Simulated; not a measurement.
**Amorphous Si$_{24}$O$_{53}$P$_{2}$**

The cell was made by melting and quenching with the CHGNet potential and then relaxed with DFT. O atoms were pushed apart under 1.9 Å during the dynamics, to hinder bonds among them. The hot cell started wider than the set density and was brought back towards it in steps. It is the lowest in DFT energy of 2 quenches. It is a model cell: composition and starting density were chosen by hand, and all elements were melted together. No dispersion term was used.

Methods: PBE, scalar-relativistic without spin-orbit coupling; r2SCAN, scalar-relativistic without spin-orbit coupling; HSE06, scalar-relativistic without spin-orbit coupling. Geometry, pressure, stress and energy are those of the PBE run. Its sampling: a 2×2×2 Γ-centred mesh; Fermi-Dirac width 0.02 eV; no spin polarisation. Other functionals are single points at the zone centre (r2SCAN at 500 eV; exact exchange cut at the cell's faces), free to take moments where seeds were set. At PBE the levels at the filled edge of the gap are localised (band-tail or defect states), and the nearest spread-out levels lie 5.4 eV apart at the zone centre.

The number of atoms in the cell is 79 and the density (held, not predicted) is 2.21 g/cm³. The volume per atom comes out as 15.04 Å^3, the pressure on a 2×2×2 Γ-centred mesh is -0.47 GPa and the largest force and stress component on that mesh (the relaxation ran on the zone centre alone) is 0.01 eV/Å and 0.5 GPa. The energy relative to alpha cristobalite + P2O5 (Fdd2) (lowest mix at this level among the phases computed, not always the ambient ones) is 0.087 eV/atom. The level gap on a 2×2×2 Γ-centred mesh (PBE) comes out as 4.14 eV. The level gap at the zone centre (PBE) is 4.14 eV, the level gap at the zone centre (r2SCAN) is 4.80 eV and the level gap at the zone centre (HSE06) is 5.92 eV.

Bonds are counted up to Si-Si 2.60 Å, Si-O 1.98 Å, Si-P 2.55 Å, O-O 1.58 Å, O-P 2.08 Å, P-P 2.50 Å. Two cations that share two anions don't count as bonded, nor two that share one unless they lie closer than Si-Si 2.38 Å, Si-P 2.33 Å, P-P 2.29 Å.

```yaml
Mean coordination of Si by anions: 4.04 (23 with 4, 1 with 5)
Mean coordination of O: 1.98 (1 with 1, 52 with 2)
Mean coordination of P by anions: 4.00 (2 with 4)
Mean Si-O bond: 1.643 Å (spread 0.038 Å, 97 counted)
Mean O-P bond: 1.553 Å (spread 0.043 Å, 8 counted)
```

Its density started from a set value of 2.21 g/cm³. The simulated quench (nominally 480 K/ps over its main leg) is rapid and tends to freeze in more defects than a deposited or slowly cooled glass has. A cell of this size samples the disorder only roughly. The volume was held where the preparation left it and the shape relaxed, at a PBE pressure of -0.5 GPa (tension).
